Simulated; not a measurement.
Pressure series in GaSe

Take GaSe in the beta-GaS type structure (space group P6_3/mmc, No. 194; a = 3.769 Å, c = 15.964 Å; layered, stacked along the Cartesian z axis) as the base.

Cell and atoms are relaxed at each pressure.

Levels (PAW, earlier PAW set): PBE-D3(BJ) (420 eV, no SOC); r2SCAN+rVV10 (500 eV, spin-orbit coupling left out).

The base cell above is that of PBE-D3(BJ); each level relaxes its own structures.

| case | volume per atom, PBE-D3(BJ) | volume per atom, r2SCAN+rVV10 |
|---|---|---|
| pressure −1 GPa | 25.83 Å³ | ___ |
| pressure 0.9 GPa | 23.86 Å³ | ___ |
| pressure 2.1 GPa | 23.16 Å³ | 23.21 Å³ |
| pressure 4.5 GPa | 22.12 Å³ | 22.20 Å³ |
| pressure 9 GPa | 20.73 Å³ | 20.87 Å³ |
| pressure 15 GPa | 19.43 Å³ | ___ |
| pressure 22.5 GPa | 18.18 Å³ | 18.44 Å³ |
| pressure 30 GPa | 17.24 Å³ | ___ |

### Question
What belongs in the blanks?

### Answer

- pressure −1 GPa, volume per atom, r2SCAN+rVV10: 26.01 Å³
- pressure 0.9 GPa, volume per atom, r2SCAN+rVV10: 23.89 Å³
- pressure 15 GPa, volume per atom, r2SCAN+rVV10: 19.61 Å³
- pressure 30 GPa, volume per atom, r2SCAN+rVV10: 17.50 Å³

PBE-D3(BJ) lies below r2SCAN+rVV10 in every row, by 0.03 Å³ to 0.26 Å³. They put the cases in the same order.

The mesh was chosen for an insulator and is coarse for the gapless case. Load acts through the strain it causes; cell and atoms are relaxed under it. Whether these cells are dynamically stable was not tested. No other phases were tried under pressure. The final runs are not spin-polarised.
